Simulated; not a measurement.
## A constructed model of the (111) surface of fcc Ag, a pseudomorphic layer of Ru in the host's stacking (bottom of the slab: a bare face, its two planes held)

Method: PBE (plane waves to 420 eV, PAW).

Set-up: 7 atoms, 14.5 Å thick at the start with caps and adatoms; mesh 15x15x1; 0.1 eV smearing; dipole correction on; 2 atoms held, the rest relaxed; held to the start's symmetry, so lower structures may exist; no spin, no spin-orbit, no U. In PBE it is, or lies within 0.01 eV a 1x1 cell of, the lowest of the 2 structures of its composition computed so far; subsurface sites and larger cells were not tried.

```yaml
work_function_of_the_top_face: 5.34 eV
energy_released_by_relaxation: 0.12 eV (depends on the start, which had the Ru layer about 0.25 Å further out than it ends)
cost: about 90 core-seconds (a rough figure)
```
